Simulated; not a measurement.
# CsCl-type FeAl

Calculation: r²SCAN+rVV10 (plane waves, PAW).

Numerical settings: plane-wave cutoff 500 eV, 18×18×18 k mesh, Fermi–Dirac smearing 0.1 eV, no spin polarisation, scalar-relativistic PAW data made under PBE.

Cell: relaxed at this level.

For CsCl-type FeAl, the volume per atom is 11.44 Å³/atom. The lattice parameter a is 2.839 Å.

Measured, for comparison: equilibrium volume per atom 12.32 Å³/atom, lattice constant a 2.910 Å (room temperature, not corrected to a static lattice; as tabulated in Liu et al. (2023), doi:10.1107/s2414314623010659). Computed (rounded) less measured: equilibrium volume per atom -7.1 %, lattice constant a -2.4 %.

Computing time: about 40 core-seconds (a rough figure).
